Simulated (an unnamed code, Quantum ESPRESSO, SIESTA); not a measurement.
# Code comparison for CdHClO (P1, 8 atoms in the cell)

Self-consistent single point, at a second geometry (atoms moved at random). First geometry:

```xyz
8
Lattice="3.7073 0.0000 0.0000 -1.8537 3.2106 0.0000 0.0000 0.0000 10.3424" Properties=species:S:1:pos:R:3 pbc="T T T"
Cd     1.8537     1.0702     5.0904
Cd     0.0000     2.1404    10.2617
H      0.0000     0.0000     3.2932
H      0.0000     0.0000     8.4645
Cl     1.8537     1.0702     1.6107
Cl     0.0000     2.1404     6.7819
O      0.0000     0.0000     4.2739
O      0.0000     0.0000     9.4451
```

Second geometry:
```
CELL_PARAMETERS angstrom
      3.70730     0.00000     0.00000
     -1.85365     3.21062     0.00000
      0.00000     0.00000    10.34244
ATOMIC_POSITIONS crystal
  Cd 0.67357 0.35489 0.49448
  Cd 0.34176 0.66981 0.99869
  H  0.01724 0.01244 0.31735
  H  0.00367 0.99869 0.81795
  Cl 0.65968 0.32807 0.15155
  Cl 0.32769 0.66614 0.65685
  O  0.99218 0.99990 0.41448
  O  0.98421 0.97006 0.90783
```

Shared settings, as the unnamed code writes them: kpoints.mp_grid.grid = 7 7 3; scf.occupations.method = fixed. Potentials and cutoffs stand in the table.

```tsv
code	model	ΔF from the first geometry (meV/atom)	pressure (GPa)	largest force (eV/Å)	gap on the mesh (eV)	cutoff
unnamed code	PBEsol, PAW files made with PBE	20.1	-1.81	3.119	2.381	default
Quantum ESPRESSO	PBEsol, GBRV 1.5 ultrasoft (PBESOL) pseudopotentials	22.3	-0.96	3.889	2.362	40 Ry
SIESTA	GGA PBEsol, numerical atomic orbitals DZP, PseudoDojo PBEsol standard norm-conserving potentials (rewritten from UPF to PSML)	23.6	-1.64	3.875	2.513	grid 350 Ry
```

Size of the force on each atom (eV/Å): Sizes of forces hide their directions.

| code | Cd1 | Cd2 | H3 | H4 | Cl5 | Cl6 | O7 | O8 |
|---|---|---|---|---|---|---|---|---|
| unnamed code | 0.349 | 0.849 | 1.136 | 2.407 | 0.158 | 0.282 | 1.105 | 3.119 |
| Quantum ESPRESSO | 0.369 | 0.848 | 0.808 | 3.226 | 0.195 | 0.251 | 0.845 | 3.889 |
| SIESTA | 0.398 | 0.976 | 0.516 | 3.184 | 0.265 | 0.212 | 0.611 | 3.875 |

Gaps are read on the mesh.

The spread over the programs that give each value: ΔF from the first geometry within 3.5 meV/atom; pressure within 0.85 GPa; largest force within 0.770 eV/Å; gap on the mesh within 0.151 eV.

SIESTA uses small atom-centred bases, whose incompleteness enters pressures, forces and empty levels differently from a plane-wave cutoff. The unnamed code's pressure is given at a fixed set of plane waves, as the other plane-wave codes print theirs; with its correction for the finite basis it is -1.63 GPa. In the gap, SIESTA (by 0.142) lies more than 0.12 eV from the median of the plane-wave programs. In the largest force, on O8, it is the unnamed code that stands apart, while SIESTA and Quantum ESPRESSO nearly agree. All three codes run the same functional, so this gap in the O–H forces comes from potentials and basis, not from the crystal. The unnamed code's default cutoff is 420 eV here, and its forces weren't tested against a higher cutoff or harder potentials.

The starting cell comes from a database of computed structures (which also holds hypothetical and non-ambient phases and stackings), without a prior relaxation at this level. Its lattice was rescaled by a random factor within 2.5 % of one. For this run, on top of that: atoms moved at random.

Left out of this page: CP2K (unsound by tests on forces, stress, charge or solver warnings).

Keys are those of the unnamed code.
